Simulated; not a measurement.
## What tensor shear ε_xy = +3.16 % does to V

Start from V in the bcc (W type) structure (space group Im-3m, No. 229; a = 2.999 Å; relaxed with 0.1 eV smearing). Axes: x, y, z lie along the cube axes.

Now apply this change: tensor shear ε_xy = +3.16 % (engineering shear γ = 0.0632); the atoms relax in the strained cell.

Level of theory: DFT with PBE, PAW potentials and a 420 eV plane-wave cutoff, without spin-orbit coupling, earlier PAW set. Γ-centred 31×31×31 mesh, Fermi–Dirac width 0.1 eV.

The volume per atom stays essentially unchanged (13.48 Å³ against 13.47 Å³) and the space group changes from Im-3m (No. 229) to Fmmm (No. 69). The shortest interatomic distance shrinks by 0.054 Å (2.597 Å → 2.543 Å) and the energy goes up by 3.8 meV/atom. The pressure (mean of the normal stresses, compression positive) goes from zero to 0.2 GPa and the band gap stays zero. The stress (xx, yy, zz, yz, xz, xy; compression positive) is (0.0, 0.0, 0.6, 0.0, 0.0, -1.4) GPa.

Whether these cells are dynamically stable was not tested. Starting moments died away, wholly or in part, for the base; another magnetic solution may exist. All final runs are without spin polarisation.
